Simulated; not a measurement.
# Ga2O3 under a change: Ga → Cd

Base system: Ga2O3 (space group C2/m, No. 12; a = 12.455 Å, b = 3.083 Å, c = 5.878 Å, α = 90.00°, β = 103.70°, γ = 90.00°).

One thing is altered: full substitution Ga → Cd, then cell and atoms are relaxed.

Computed with PBE (PAW; 420 eV plane waves; no spin-orbit coupling). k-mesh 14×14×7 (Γ-centred); smearing 0.05 eV (Fermi–Dirac), for the changed cell.

The volume per atom rises by 3.54 Å³ to 14.51 Å³ and the density rises by 0.567 g/cm³, from 5.68 g/cm³ to 6.24 g/cm³. The space group stays C2/m (No. 12) and the shortest interatomic distance drops by 0.479 Å, from 1.858 Å (Ga–O) to 1.379 Å (O–O): two oxygen atoms have bonded to each other, while the shortest Cd–O distance is 2.109 Å. The band gap changes from 2.01 eV to zero.

Final structure:

```
CELL_PARAMETERS angstrom
      6.35983    -1.68004     0.00000
      6.35983     1.68004     0.00000
     -0.81820     0.00000     6.79011
ATOMIC_POSITIONS crystal
  Cd 0.14863 0.14863 0.85663
  Cd 0.85137 0.85137 0.14337
  Cd 0.65057 0.65057 0.35331
  Cd 0.34943 0.34943 0.64669
  O  0.20790 0.20790 0.16399
  O  0.79210 0.79210 0.83601
  O  0.13414 0.13414 0.54626
  O  0.86586 0.86586 0.45374
  O  0.48668 0.48668 0.09483
  O  0.51332 0.51332 0.90517
```

No phonon test of stability was made. As relaxed here, Cd2O3 is a hypothetical phase, not in the database extracts checked. The final runs are not spin-polarised. Cd2O3 has a high density of states at the Fermi level and may be magnetic at this level.
